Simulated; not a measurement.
Band offsets of MgTe less GaSb at a (110) junction, both in the zinc blende type (MgTe held in this type, which need not be the stable form) on the lattice of GaSb, plain interfaces, from a 7/7 superlattice relaxed at PBE. Every level ran on that geometry; hybrids on coarser meshes.

Values marked by level come from PBE (plane waves to 420 eV, PAW); HSE06 (plane waves to 420 eV, PAW); HSE06 with spin-orbit coupling (plane waves to 420 eV, PAW). Geometries and values that name no level are of the first. Values not marked SOC have no spin–orbit coupling. Its k-point mesh 7×5×1, Fermi–Dirac width 0.01 eV. HSE06 ran on meshes of its own (5×3×5, 5×3×4, 4×3×1, 4×3×4); its edges and gaps are taken over the mesh and over extra points off it, mostly where PBE has its edges.

```
level      valence offset (eV)  conduction offset (eV)  alignment
---------  -------------------  ----------------------  ---------
HSE06                    -1.32                   +1.18          –
HSE06+SOC                -1.35                   +1.15     type I
```

Problem. Why is there no PBE row?

Solution. PBE closes the gap, or all but closes it, in a layer or in the superlattice, so band counts don't tell its edges and its line-up can't be trusted.
